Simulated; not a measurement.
# Habitual settings against a tight run: Li₃In₂ (P1, 5 atoms in the cell)

Self-consistent single point.

```
Li3In2
1.0
    2.36440     1.36509     4.86708
   -2.36440     1.36509     4.86708
    0.00000    -2.73017     4.86708
Li In
3 2
Direct
  0.58018   0.59998   0.58670
  0.43650   0.38442   0.40314
  0.97590   0.02931   0.02306
  0.19942   0.20107   0.21868
  0.80800   0.78523   0.76842
```

Method: LDA (PW92), default PAW files made with PBE (plane waves).

Base settings: basis.ecutwfc = 420 eV; kpoints.mp_grid.grid = 8 8 8; hamiltonian.xc = lda; hamiltonian.pseudopotentials = {kind: paw} (the program's default PAW files); scf.occupations.method = methfessel_paxton; scf.occupations.width = 0.2 eV.

Tight run (finer mesh or higher cutoff; not a proven limit): basis.ecutwfc: 420 eV → 590 eV; kpoints.mp_grid.grid: 8 8 8 → 11 11 11; scf.convergence.dr2_threshold: default (1e-07 eV) → 1e-09 eV. It gave Fermi level (on the code's own zero) 6.47 eV; pressure -2.24 GPa; largest force (vector length) 0.476 eV/Å.

Quick runs, as changes from the base:
- A: the base itself
- B: basis.ecutwfc: 420 eV → 335 eV; kpoints.mp_grid.grid: 8 8 8 → 2 2 2; hamiltonian.xc: lda → pbesol; scf.occupations.method: methfessel_paxton → fermi_dirac; scf.occupations.width: 0.2 eV → 0.136 eV [PBEsol]
- C: basis.ecutwfc: 420 eV → 250 eV; kpoints.mp_grid.grid: 8 8 8 → 6 6 6
- D: basis.ecutwfc: 420 eV → 210 eV; kpoints.mp_grid.shift: default → 0.5 0.5 0.5; scf.convergence.dr2_threshold: default (1e-07 eV) → 0.0001 eV
- E: basis.ecutwfc: 420 eV → 295 eV
- F: basis.ecutwfc: 420 eV → 335 eV; kpoints.mp_grid.grid: 8 8 8 → 6 6 6; scf.convergence.dr2_threshold: default (1e-07 eV) → 0.0001 eV

Energies are extrapolated to zero smearing width, which holds to low order in the width alone.

Dashes: energy of B, another energy zero; time of B, C, D, F, under 30 s.

† marks runs with another functional, U, potentials or spin treatment: their distance from the tight run is not a convergence error alone.

The count of work is k-points × plane waves × bands × iterations; it is no time. Core times come from one kind of shared machine and are given to one figure; runs under 30 s give none.

Pressures in the table are the program's without its Pulay estimate, at a fixed set of plane waves; the tight run's value above holds the estimate.

The starting cell comes from a database of computed structures (which also holds hypothetical and non-ambient phases and stackings), without a prior relaxation at this level. Its atoms were displaced at random from the sites of space group no. 166.

```tsv
run	energy less tight (meV/atom)	pressure less tight (GPa)	largest miss in a force vector (eV/Å)	count of work / tight	core time / tight (rough)
A	0.4	-0.01	0.017	0.18	0.3
B†	–	2.60	0.450	0.0039	–
C	397.3	-25.83	0.163	0.036	–
D	2254.1	-109.14	0.334	0.046	–
E	40.6	-3.78	0.031	0.11	0.2
F	3.3	-0.57	0.092	0.039	–
```

Among the runs at the tight run's level, the energy misses run from 0.4 to 2254.1 meV/atom.

Keys are those of the program.
